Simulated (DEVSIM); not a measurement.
Structure: Ru/ZrO2/p-Si capacitor, at 300 K.

Layer 1 from the left is ZrO2, thickness (nm) 8.90. Layer 2 from the left is Si, thickness (nm) 600, Na (cm⁻³) 9.1e17.

Metal gate on the left, work function 4.7 eV. Fixed charge at the semiconductor interface 2.7e12 cm⁻² (in units of +e); interface traps 1.9e10 cm⁻² eV⁻¹, uniform in energy, neutral level at 0.5 of the gap above the valence band.

The device is made up for the run: typed textbook-type constants, with dimensions and the other settings drawn at random. Values at 300 K.

ZrO2: gap (eV) 5.7, affinity (eV) 2.6, permittivity 25. Si: gap (eV) 1.124, affinity (eV) 4.05, permittivity 11.7, Nc (cm⁻³) 2.86e19, Nv (cm⁻³) 3.1e19.

Simulated with DEVSIM: 1D Poisson equation in equilibrium, Boltzmann statistics, complete ionisation; no quantum confinement or tunnelling. Metal contacts follow the ideal Schottky-Mott rule: no Fermi-level pinning, no interface dipoles.

Question: What does the simulation give for the flat-band voltage, the minimum of the low-frequency capacitance?

Answer: flat-band voltage -0.56 V; minimum of the low-frequency capacitance 0.279 μF/cm².
